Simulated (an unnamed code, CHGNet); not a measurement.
**Al₄C₃ (R-3m, No. 166): properties by level of theory**

```csv
level (code),equilibrium lattice constant a (Å),c axis length (Å)
CHGNet 0.3.0,3.360,25.040
PBE (unnamed code),…,…
PBEsol (unnamed code),3.338,24.981
PBE-D3(BJ) (unnamed code),3.328,24.905
PBE-D4 (unnamed code),3.328,24.908
```

**Question.** Some entries are withheld; supply them.

**Answer.** 
- PBE (unnamed code), equilibrium lattice constant a (Å): 3.355
- PBE (unnamed code), c axis length (Å): 25.123

The unnamed code's density-functional and Hartree–Fock values are scalar-relativistic unless marked +SOC, with PAW data made under PBE.

The computed numbers hold no vibrational or temperature effects.
